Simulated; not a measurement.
Hf₂C (model structure, started from the Ca2N type, R-3m, No. 166, 3 atoms in the cell)

These are PBE (PAW) values and carry that method's errors.

Run with plane-wave cutoff 520 eV, 18×18×18 k mesh, Fermi–Dirac smearing 0.05 eV, scalar-relativistic PAW data made under PBE.

Cell (relaxed at this level):

```xyz
3
Lattice="1.6458 0.9502 5.2616 -1.6458 0.9502 5.2616 0.0000 -1.9004 5.2616" Properties=species:S:1:pos:R:3 pbc="T T T"
Hf     0.0000     0.0000    11.7710
Hf     0.0000     0.0000     4.0139
C      0.0000     0.0000     0.0000
```

```json
{
  "band_gap": "zero (no gap)"
}
```

Note: the relaxation could raise the start's symmetry but not lower it, so the cell can be a saddle point.

Spin–orbit coupling is not included; it can open a gap where bands touch, and shift volumes and moduli.

The computed numbers hold no vibrational or temperature effects.

A model structure was made by putting elements into a prototype or built by hand; it is no filed structure, need not be a known phase, and can be a saddle point held by its symmetry.

The program is a first-principles code.
